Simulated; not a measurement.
How far PBE and PBEsol part for Ta, biaxial strain −1.20 %, plane normal [001], relaxed out of plane

The parent structure is Ta in the bcc (W type) structure (space group Im-3m, No. 229; a = 3.3206 Å; relaxed with 0.1 eV smearing). Axes: x, y, z lie along the cube axes.

(Cell as relaxed with PBE.)

Levels (PAW, earlier PAW set): PBE (420 eV, no spin-orbit coupling); PBEsol (420 eV, no spin-orbit coupling).

Each level relaxes its own structure.

```
base                        PBE      PBEsol
-------------------  ----------  ----------
volume per atom        18.31 Å³    17.68 Å³
lattice parameter a  6.275 bohr  6.203 bohr
band gap                   zero        zero
```

Now apply this change: compressive biaxial strain of 1.20 % in the plane normal to [001], as in epitaxy on a mismatched substrate; the out-of-plane cell vector and the atoms relax.

```csv
quantity,PBE,PBEsol
out-of-plane strain,+1.49 %,?
"pressure (mean of the normal stresses, compression positive)",1.9 GPa,?
```

Question: Given the PBE results, estimate those of PBEsol.

Answer: 
- out-of-plane strain, PBEsol: +1.45 %
- pressure (mean of the normal stresses, compression positive), PBEsol: 2.1 GPa

PBE's out-of-plane strain lies 0.04 % above PBEsol's; PBE's pressure lies 0.2 GPa below PBEsol's. Neither level is exact; PBEsol is the comparison here, not a measurement.

No phonon test of stability was made. All final runs are without spin polarisation.
